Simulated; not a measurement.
Subject: the surface energy of the Rh(111) slab, the mean of its two faces. Reaction: 16 Rh (fcc) → cell A.

Cell A: a slab of Rh (fcc, Fm-3m) cut along (111), 16 atoms, hexagonal cell of 2.71 Å (6.4 Å²), symmetry P-3m1, 33.1 Å thick under 16 Å of vacuum, in-plane vectors held at the crystal's; planes from bottom to top: Rh × 16; all atoms within 0.5 Å of the crystal's sites, so no reconstruction; spin state with PBE: run without spin, k-point mesh 20×20×1.
```
Rh
1.0
    2.70970     0.00000     0.00000
    1.35485     2.34667     0.00000
    0.00000     0.00000    49.18694
Rh
16
Direct
  0.00000   0.00000   0.16368
  0.33333   0.33333   0.20779
  0.66667   0.66667   0.25244
  0.00000   0.00000   0.29759
  0.33333   0.33333   0.34258
  0.66667   0.66667   0.38756
  0.00000   0.00000   0.43253
  0.33333   0.33333   0.47751
  0.66667   0.66667   0.52249
  0.00000   0.00000   0.56747
  0.33333   0.33333   0.61244
  0.66667   0.66667   0.65742
  0.00000   0.00000   0.70241
  0.33333   0.33333   0.74756
  0.66667   0.66667   0.79221
  0.00000   0.00000   0.83632
```

Reference: Rh (fcc, Fm-3m), 1 atom in the cell, a perfect crystal on lattice vectors that match the other cells'; spin state with PBE: run without spin, k-point mesh 20×20×21 on the run's own vectors.

All numbers come from an electronic-structure code, plane waves with PAW, its PAW set soft_1, cutoff 420 eV, 500 eV for r2SCAN. The structures are at rest with PBE, within the held lattices; other levels are single points on them. Neutral cells; Fermi-Dirac smearing of at most 0.10 eV in the solids, energies taken to zero width. The lattices are those relaxed with PBE, so at other levels the solids can be strained, which adds to the spread. A dispersion term (D3(BJ), or D4 for r2SCAN) was computed beside these levels and is taken off wherever the name lacks it. Static lattices, no vibrational contributions. The structures are the rest points that the relaxations reached, not proven lowest. No correction for cell size.

Task: What value does PBE give?

Result: 2.05 J/m², for 16 Rh (fcc) → cell A.

Task: List the value at the remaining levels and say how far they part.

Result: 
```csv
Functional,value (J/m²),less PBE
PBE+D3(BJ),2.86,0.81
r2SCAN+D4,2.62,0.57
```

The levels span 0.81 J/m², from PBE (2.05) to PBE+D3(BJ) (2.86).
